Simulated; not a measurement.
Partial pair distribution functions of a relaxed model of amorphous Al32O48, broadened by 0.06 Å; density 3.07 g/cm³. These are PBE, scalar-relativistic without spin-orbit coupling (plane waves to 420 eV, PAW) values and carry that method's errors.

The cell was made by melting and quenching with the CHGNet potential and then relaxed with DFT. O atoms were pushed apart under 1.9 Å during the dynamics, to hinder bonds among them. The hot cell started wider than the set density and was brought back towards it in steps. It is the lowest in DFT energy of 2 quenches. It is a model cell: composition and starting density were chosen by hand, and all elements were melted together. No dispersion term was used. Its density started from a set value of 3.04 and ended at 3.07 g/cm³. Cooling (nominally 280 K/ps over its main leg) ran many orders faster than in experiment, which tends to leave more defects and strain. One small periodic cell is one sample of the glass; other quenches scatter about these values. Volume and shape were free in the relaxation.

```tsv
r (Å)	g Al-O	g Al-Al	g O-O
1.55	0.01	0.00	0.00
1.65	0.78	0.00	0.00
1.75	6.35	0.00	0.00
1.85	8.30	0.00	0.00
1.95	2.95	0.00	0.00
2.05	0.91	0.00	0.00
2.15	0.46	0.00	0.00
2.25	0.13	0.00	0.01
2.35	0.10	0.00	0.39
2.45	0.04	0.02	1.62
2.55	0.05	0.20	1.38
2.65	0.08	0.91	1.54
2.75	0.13	1.82	2.82
2.85	0.21	1.34	2.76
2.95	0.24	1.96	2.58
3.05	0.36	2.58	2.13
3.15	0.68	2.54	1.46
3.25	0.79	2.37	0.88
3.35	0.85	1.54	0.76
3.45	0.97	1.51	0.69
3.55	1.30	1.39	0.61
3.65	1.35	0.60	0.65
3.75	1.05	0.33	0.57
3.85	1.24	0.40	0.60
3.95	1.60	0.50	0.49
4.05	1.42	0.52	0.44
4.15	1.60	0.60	0.56
4.25	1.46	0.71	0.56
4.35	1.42	0.73	0.55
4.45	1.40	0.91	0.66
4.55	1.24	0.79	0.94
4.65	1.12	1.03	1.00
```

Within 2.44 Å each Al has 4.69 O neighbours on average.
